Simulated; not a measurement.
Consider a 12-atom cell of (Te,Se) started in the trigonal selenium type structure, site fractions Te 0.750, Se 0.250, short-range order +0.11 in the first shell of the mixed sites (0 is random, a negative value favours unlike neighbours), space group P1 at the end. Its start:

```yaml
crystal:
  lattice:
    - [-4.52601, 0.00000, -5.64755]
    - [4.52601, 0.00000, -5.64755]
    - [0.00000, -7.83928, 0.00000]
  atoms:
    - { symbol: Te, position: [0.45498, 0.21168, 0.50000] }
    - { symbol: Te, position: [0.95498, 0.71168, 0.50000] }
    - { symbol: Se, position: [0.20498, 0.46168, 0.00000] }
    - { symbol: Se, position: [0.70498, 0.96168, 0.00000] }
    - { symbol: Te, position: [0.48084, 0.85249, 0.37165] }
    - { symbol: Te, position: [0.98084, 0.35249, 0.37165] }
    - { symbol: Se, position: [0.23084, 0.10249, 0.87165] }
    - { symbol: Te, position: [0.73084, 0.60249, 0.87165] }
    - { symbol: Te, position: [0.56417, 0.43583, 0.12835] }
    - { symbol: Te, position: [0.06417, 0.93583, 0.12835] }
    - { symbol: Te, position: [0.31417, 0.68583, 0.62835] }
    - { symbol: Te, position: [0.81417, 0.18583, 0.62835] }
```

Values marked by level come from PBE+D3(BJ) (plane waves to 420 eV, PAW); PBE+D3(BJ) with spin-orbit coupling (plane waves to 420 eV, PAW); HSE06 (plane waves to 420 eV, PAW). Geometries and values that name no level are of the first. Values not marked SOC have no spin–orbit coupling. Its k-point mesh 3×3×3, Fermi–Dirac width 0.01 eV. HSE06 ran on meshes of its own (2×2×2); its edges and gaps are taken over the mesh and over extra points off it, mostly where PBE has its edges.

Predict the alloy's volume, bond lengths and gap.


| Item | Result |
|---|---|
| volume per atom | 30.23 Å³ |
| Te–Te bonds | 3.152 Å on average, from 2.869 to 3.351 (19; short covalent bonds and longer, weaker contacts counted together, so the average is no covalent bond length) |
| Se–Te bonds | 2.712 Å on average, from 2.689 to 2.748 (4) |
| Se–Se bonds | 2.485 Å on average, from 2.485 to 2.485 (1) |
| check of the structure type | not passed: over a tenth of the atoms count other neighbours than the ideal type within 1.2 times their shortest bond (scaled by covalent radii), so no mixing enthalpy is given |
| PBE gap over the mesh and a search of the zone | closed or nearly so |
| PBE gap on the 3×3×3 mesh alone | 0.57 eV |
| HSE06 gap (2×2×2 mesh and extra points off it; the mesh alone gives 0.83 eV) | 0.44 eV |
| PBE+SOC gap on the 3×3×3 mesh alone | 0.35 eV (to be compared with PBE on the same mesh; the zone was not searched with SOC, so the true gap may be smaller) |
